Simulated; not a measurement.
Consider ZnSiP2 in the chalcopyrite structure (space group I-42d, No. 122).

```
CELL_PARAMETERS angstrom
     -2.65320     2.65320     5.18990
      2.65320    -2.65320     5.18990
      2.65320     2.65320    -5.18990
ATOMIC_POSITIONS crystal
  Zn 0.00000 0.00000 0.00000
  Zn 0.75000 0.25000 0.50000
  Si 0.50000 0.50000 0.00000
  Si 0.25000 0.75000 0.50000
  P  0.87500 0.86208 0.48708
  P  0.13792 0.62500 0.01292
  P  0.37500 0.38792 0.51292
  P  0.61208 0.12500 0.98708
```

Cartesian axes are those of the cell as printed.

Computed with LDA (plane waves to 420 eV, PAW, scalar-relativistic without spin-orbit coupling).

For the base:

The shortest interatomic distance is 2.242 Å and the gap character is direct at Γ. The hole mass comes out as 0.17 mₑ along c, 0.36 mₑ across (at Γ). The band gap is 1.11 eV.

Perturbation: uniaxial strain ε_zz = +1.50 %, all other strain components held at zero; the atoms relax in the strained cell.

### Question
Predict the new shortest interatomic distance.

### Answer
The shortest interatomic distance increases by 0.011 Å to 2.253 Å.

### Question
How does this affect the gap character?

### Answer
The gap character becomes indirect, Γ → M–S (33 % along) (base: direct at Γ).

### Question
How does this affect the hole mass?

### Answer
The hole mass changes from 0.17 mₑ along c, 0.36 mₑ across (at Γ) to 0.16 mₑ along z, 0.38 mₑ across (at Γ).

### Question
Predict the new energy relative to the base.

### Answer
The energy increases by 1.9 meV/atom.

### Question
Predict the new band gap.

### Answer
The band gap goes up by 0.111 eV, from 1.11 eV to 1.23 eV.

Effective masses come from finite differences of ±0.01 Å⁻¹. Whether these cells are dynamically stable was not tested.

The program is a quantum-chemistry and plane-wave code.
